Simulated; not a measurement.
The reference is CdGeAs$_{2}$ in the chalcopyrite structure (space group I-42d, No. 122; a = 6.048 Å, c = 11.491 Å).

Calculations: DFT with PBE, PAW potentials and a 420 eV plane-wave cutoff, no spin-orbit coupling, earlier PAW set.

Base values:

c/a ratio: 1.900
Volume per atom: 26.27 Å³

Now apply this change: every Ge is replaced by Se, then cell and atoms are relaxed.

Question: Predict the new c/a ratio.

Answer: The c/a ratio rises by 0.400 (1.900 → 2.300).

Question: What happens to the volume per atom?

Answer: The volume per atom rises by 2.63 Å³ (26.27 Å³ → 28.90 Å³).

No phonon test of stability was made. As relaxed here, CdAs2Se is a hypothetical phase, not in the database extracts checked. The final runs are not spin-polarised. On relaxing, the cell of CdAs2Se stretched markedly along c and shrank along a, but it kept the space group I-42d and the fourfold coordination of every atom.
